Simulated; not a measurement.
## O on the 1x1 (101) surface of anatase TiO2 (cut with top plane O), one in a 2x1 cell, started at the site 'top O'

Method: r2SCAN, at the PBE geometry and the start's symmetry (plane waves to 500 eV, PAW).

Set-up: 37 atoms, 9.4 Å thick at the start under the adsorbate (thin: gaps and levels are the slab's own); mesh 3x4x1; 0.01 eV smearing; dipole correction on; single point; no symmetry held, on the structure that PBE left; spin-polarised, no spin-orbit, no U, no dispersion correction. The starting moment vanished. The program's check for a lower electronic state was not made. At the end it is bonded to O + Ti. In PBE it is, or lies within 0.03 eV of, the lowest of the starts that converged; the order may differ at this level.

```json
{
  "energy of the end state, in which the adsorbate paired with a surface O atom, against ½ O2(g) at the same level": "0.91 eV",
  "gap_of_the_slab_on_its_k_mesh": "1.99 eV",
  "highest_filled_level_below_the_top_vacuum_level": "7.44 eV",
  "change_of_the_step_from_the_bottom_to_the_top_vacuum_level_against_the_clean_slab": "0.57 eV",
  "height of the binding atom over the mean of the host atoms within 0.3 Å of the top one": "51.2 pm",
  "magnetic_moment_of_the_cell": "0.00 μB",
  "note": "in the relaxation the adsorbate left its starting site by 0.7 Å",
  "cost": "around 16 core-minutes (rough)"
}
```

A negative adsorption energy means that the adsorbate is more stable on the surface than in its reference.
